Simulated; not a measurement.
A 64-atom cell of As on the Si site + Sb on the Si site in silicon, charge +2, off equilibrium (a step of a relaxation). Computed with PBE, PAW (plane waves to 420 eV). 2×2×2 shifted k-points, no spin polarisation. The relaxation began from the geometry relaxed at the charge before, with small random moves.

```
64
Lattice="10.940 0.000 0.000 0.000 10.940 0.000 0.000 0.000 10.940" Properties=species:S:1:pos:R:3 pbc="T T T"
As    -0.099    -0.094    -0.084
Si    -0.139     2.860     2.865
Sb     1.381     1.409     1.372
Si     1.381     4.134     4.136
Si     2.854    -0.134     2.861
Si     2.868     2.863    -0.138
Si     4.133     1.382     4.136
Si     4.137     4.136     1.383
Si     0.000    -0.002     5.480
Si     0.012     2.743     8.184
Si     1.367     1.368     6.828
Si     1.346     4.139     9.537
Si     2.736     0.012     8.188
Si     2.736     2.737     5.480
Si     4.137     1.349     9.545
Si     4.103     4.107     6.834
Si     0.001     5.477     0.001
Si     0.011     8.184     2.743
Si     1.366     6.830     1.367
Si     1.351     9.537     4.143
Si     2.732     5.475     2.733
Si     2.740     8.186     0.014
Si     4.104     6.829     4.105
Si     4.141     9.536     1.349
Si    -0.006     5.487     5.484
Si    -0.022     8.187     8.192
Si     1.372     6.840     6.841
Si     1.405     9.510     9.508
Si     2.740     5.480     8.191
Si     2.741     8.189     5.482
Si     4.104     6.836     9.566
Si     4.105     9.564     6.839
Si     5.477    -0.003     0.000
Si     5.478     2.735     2.739
Si     6.826     1.365     1.367
Si     6.833     4.104     4.108
Si     8.188     0.013     2.739
Si     8.185     2.738     0.017
Si     9.540     1.351     4.141
Si     9.540     4.140     1.347
Si     5.481    -0.007     5.483
Si     5.479     2.741     8.190
Si     6.836     1.371     6.839
Si     6.836     4.105     9.564
Si     8.185    -0.018     8.189
Si     8.189     2.741     5.485
Si     9.495     1.419     9.502
Si     9.564     4.108     6.835
Si     5.483     5.482    -0.005
Si     5.478     8.187     2.740
Si     6.833     6.835     1.373
Si     6.837     9.564     4.104
Si     8.186     5.480     2.740
Si     8.179     8.180    -0.022
Si     9.561     6.837     4.106
Si     9.502     9.493     1.428
Si     5.468     5.468     5.470
Si     5.469     8.197     8.202
Si     6.832     6.835     6.836
Si     6.827     9.566     9.569
Si     8.200     5.470     8.201
Si     8.197     8.201     5.473
Si     9.567     6.823     9.571
Si     9.567     9.567     6.828
```

Which atoms (counted from 1) feel the largest forces, and how much energy is released by the end of this relaxation?


```json
[
 {"atom": "Sb3", "Fx": "0.50", "Fy": "0.24", "Fz": "0.60", "size (eV/Å)": "0.82"},
 {"atom": "As1", "Fx": "-0.42", "Fy": "-0.32", "Fz": "-0.39", "size (eV/Å)": "0.65"},
 {"atom": "Si28", "Fx": "0.18", "Fy": "-0.07", "Fz": "0.01", "size (eV/Å)": "0.19"},
 {"atom": "Si5", "Fx": "-0.05", "Fy": "0.03", "Fz": "-0.14", "size (eV/Å)": "0.15"},
 {"atom": "Si45", "Fx": "-0.05", "Fy": "-0.10", "Fz": "-0.06", "size (eV/Å)": "0.13"},
 {"atom": "Si6", "Fx": "-0.08", "Fy": "0.06", "Fz": "-0.08", "size (eV/Å)": "0.13"}
]
```
Relaxation lowers the energy by 0.037 eV.
